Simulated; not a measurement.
Rh: point defects

Consider a 64-atom supercell of Rh in the fcc (Cu type) structure (space group Fm-3m, No. 225; a = 3.800 Å) at its relaxed geometry.

One neutral defect a cell, atoms relaxed at fixed cell.

Computed with r2SCAN (PAW; 500 eV plane waves; no spin-orbit coupling).

```json
[
 {"case": "perfect supercell", "pressure": "0.1 GPa", "largest displacement of a host atom from its site in the perfect cell": "–"},
 {"case": "Li interstitial (started 1.61 Å from the nearest host atom)", "pressure": "3.5 GPa", "largest displacement of a host atom from its site in the perfect cell": "?"},
 {"case": "H interstitial (started 1.90 Å from the nearest host atom)", "pressure": "0.9 GPa", "largest displacement of a host atom from its site in the perfect cell": "0.04 Å"},
 {"case": "Rh interstitial (started 1.90 Å from the nearest host atom)", "pressure": "9.2 GPa", "largest displacement of a host atom from its site in the perfect cell": "0.39 Å"},
 {"case": "S on a Rh site", "pressure": "?", "largest displacement of a host atom from its site in the perfect cell": "0.04 Å"}
]
```

### Question
Complete the table.

### Answer

- Li interstitial (started 1.61 Å from the nearest host atom), largest displacement of a host atom from its site in the perfect cell: 0.20 Å
- S on a Rh site, pressure: 0.8 GPa

The defect cells are neutral and carry no finite-size correction. All final runs are without spin polarisation. An odd electron count without spin: LiRh64, Rh64H, Rh65 and Rh63S. The Li and Rh interstitials end at the centre of an octahedral hole; a split (dumbbell) Rh interstitial was not tried. The S atom ends well off the centre of the Rh site, and its own shift isn't counted among the host atoms' displacements.
